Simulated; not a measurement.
The slab is beta-cristobalite SiO2(100) with geminal silanols, 2x2 cell, lowest Si atoms H-capped and held; cell 10.3 x 10.3 Å; in-plane lattice constant set by hand; about 5 Å thick over the host's atoms, 20 atoms held. The numbers are results of PBE-D3(BJ) (plane waves to 420 eV, PAW), not measurements. k mesh 1 x 1 x 1. The slab states were run without spin polarisation. A thicker slab, a larger cell or a denser mesh can move such energies by a tenth of an eV or more. Energies are static: no zero-point or thermal part. Each state was relaxed from one prepared geometry.

End state of this step: H2O attacks the fragment of BH3 (once exchanged) and H2 forms. Atoms near the product:

```
atom   x (Å)   y (Å)  z (Å)
-----  -----  ------  -----
O(36)  1.639  10.222  6.443
H(37)  1.701   9.292  6.726
O(44)  4.176  10.979  6.858
H(45)  3.224  10.817  6.625
H(47)  6.695   9.581  7.189
B(a0)  4.121   7.163  7.425
H(a2)  5.193   7.546  7.824
H(a3)  3.450   9.885  9.828
O(b0)  2.969   7.807  7.766
H(b1)  3.696  10.244  9.210
H(b2)  3.150   8.540  8.382
```

Problem. What energy does it take to move H2 into the gas, one a cell, with the surface relaxed behind it, and what are its closest contacts before it leaves?

Solution. 0.11 eV. Its closest contacts to the rest of the cell: H(b1)...H(b2) 1.97 Å, H(a3)...H(b2) 2.00 Å, H(b1)...O(44) 2.51 Å.

Here BH3 is the monomer. The cristobalite slab is an idealised model of a hydroxylated silica surface, not a relaxed bulk phase.
